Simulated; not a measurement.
Consider SiC in the wurtzite structure (space group P6_3mc, No. 186; a = 3.076 Å, c = 5.048 Å). Axes: x lies along a and z along c of the hexagonal cell.

Computed with Kohn–Sham DFT with the PBEsol functional, run with PAW and 420 eV plane waves, without spin-orbit coupling.

Before the change:

| Item | Value |
|---|---|
| Valence-band top at Γ | 0.00, 0.00, -0.11 eV |
| Shortest interatomic distance | 188.3 pm |

Perturbation: tensor shear ε_xz = +1.33 % (engineering shear γ = 0.0266), atoms relaxed at fixed cell.

Task: Predict the new energy relative to the base.

Result: The energy goes up by 3.4 meV/atom.

Task: What happens to the valence-band top at Γ?

Result: The valence-band top at Γ (three highest levels, from the VBM) becomes 0.00, -0.07, -0.24 eV (base: 0.00, 0.00, -0.11 eV).

Task: How does this affect the stress?

Result: The stress (xx, yy, zz, yz, xz, xy; compression positive) is (-0.09, 0.06, 0.06, 0.00, -3.98, 0.00) GPa.

Task: How does this affect the shortest interatomic distance?

Result: The shortest interatomic distance decreases by 0.66 pm to 187.7 pm.

The levels and masses belong to the bands next to the band gap. The cells carry an imposed strain or load. No phonon test of stability was made.
